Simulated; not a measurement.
Response to strain in KBr

The parent structure is KBr in the rock salt structure (space group Fm-3m, No. 225; a = 6.705 Å). Axes: x, y, z lie along the cube axes.

Strains are applied to the cell and any free atomic positions relax; under biaxial strain the out-of-plane vector relaxes too.

All numbers come from plane-wave PAW DFT at the PBE level (unnamed code 420 eV), without spin-orbit coupling.

Notes on the quantities. in-plane stress: mean in-plane stress (compression positive).

| change | in-plane stress | volume per atom | electron mass |
|---|---|---|---|
| base | – | 37.69 Å³ | 0.39 mₑ (at Γ) |
| biaxial strain −3.00 %, plane normal [001], relaxed out of plane | +1.3 GPa | 35.83 Å³ | 0.36 mₑ out of plane, 0.39 mₑ in plane (at Γ) |
| biaxial strain −2.50 %, plane normal [001], relaxed out of plane | +1.0 GPa | 36.14 Å³ | 0.37 mₑ out of plane, 0.39 mₑ in plane (at Γ) |
| biaxial strain −2.00 %, plane normal [001], relaxed out of plane | +0.8 GPa | 36.44 Å³ | – |
| biaxial strain −1.50 %, plane normal [001], relaxed out of plane | [?] | 36.75 Å³ | 0.38 mₑ (at Γ) |
| biaxial strain −1.00 %, plane normal [001], relaxed out of plane | +0.4 GPa | 37.06 Å³ | 0.38 mₑ (at Γ) |
| biaxial strain +0.50 %, plane normal [001], relaxed out of plane | [?] | 38.00 Å³ | 0.39 mₑ (at Γ) |
| biaxial strain +1.50 %, plane normal [001], relaxed out of plane | -0.5 GPa | 38.64 Å³ | 0.39 mₑ (at Γ) |
| biaxial strain +2.00 %, plane normal [001], relaxed out of plane | -0.6 GPa | 38.95 Å³ | – |
| biaxial strain +3.00 %, plane normal [001], relaxed out of plane | -0.8 GPa | 39.60 Å³ | 0.42 mₑ out of plane, 0.39 mₑ in plane (at Γ) |

Problem. What belongs in the blanks?

Solution. 
- biaxial strain −1.50 %, plane normal [001], relaxed out of plane, in-plane stress: +0.6 GPa
- biaxial strain +0.50 %, plane normal [001], relaxed out of plane, in-plane stress: -0.2 GPa

The levels and masses belong to the bands next to the band gap. Masses are band curvatures over ±0.01 Å⁻¹ around the edge. No phonon test of stability was made.
